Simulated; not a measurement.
SbSI (within 0.1 Å of Pnma, No. 62, 12 atoms in the cell; start mp-973217), treated with LDA (PAW).

Numerical settings: plane-wave cutoff 520 eV, 4×8×4 k mesh (along the axes of the cell as run), Fermi–Dirac smearing 0.01 eV, scalar-relativistic PAW data made under PBE.

Cell (relaxed at this level):

```cif
data_I4S4Sb4
_chemical_formula_sum 'Sb4 S4 I4'
_space_group_name_H-M_alt 'P21/m'
_space_group_IT_number 11
_space_group_name_Hall '-P 2yb'
_cell_length_a 9.19799
_cell_length_b 4.00233
_cell_length_c 9.92906
_cell_angle_alpha 90.000
_cell_angle_beta 90.237
_cell_angle_gamma 90.000
loop_
_atom_site_label
_atom_site_type_symbol
_atom_site_symmetry_multiplicity
_atom_site_Wyckoff_symbol
_atom_site_fract_x
_atom_site_fract_y
_atom_site_fract_z
_atom_site_occupancy
Sb1 Sb 2 e 0.91287 0.25000 0.13763 1
Sb2 Sb 2 e 0.58722 0.25000 0.63839 1
S1 S 2 e 0.15713 0.25000 0.02654 1
S2 S 2 e 0.34312 0.25000 0.52529 1
I1 I 2 e 0.05203 0.75000 0.33697 1
I2 I 2 e 0.55276 0.25000 0.16357 1
```

Predict the band gap and Γ–Γ gap.


* **band gap**: 1.21 eV (on the SCF k mesh)
* **Γ–Γ gap**: 1.65 eV

Spin–orbit coupling is not included.

The computed numbers hold no vibrational or temperature effects.

Computing time: very roughly 19 core-minutes.

A start named mp-… is a Materials Project structure, which need not be a measured phase.
